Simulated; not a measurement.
Results of PBEsol (plane waves, PAW) for LiAlO2 (R-3m, No. 166; cell taken from a computed entry).

Settings: plane-wave cutoff 500 eV, 16×16×16 k mesh, gaussian smearing 0.02 eV, scalar-relativistic PAW data made under PBE.

Cell (relaxed at this level):

```
AlLiO2
1.0
    1.40119     0.80898     4.72953
   -1.40119     0.80898     4.72953
    0.00000    -1.61795     4.72953
Li Al O
1 1 2
Cartesian
  0.00000   0.00000   0.00000
  0.00000   0.00000   7.09429
  0.00000   0.00000   3.38824
  0.00000   0.00000  10.80035
```

Q: Give the computed band gap.

A: 
- band gap: 6.38 eV (on the SCF k mesh)

Note: the relaxation could not lower the start's symmetry, so the cell can be a saddle point above a distorted one.

The computed numbers hold no vibrational or temperature effects.

The result took very roughly 50 core-seconds.
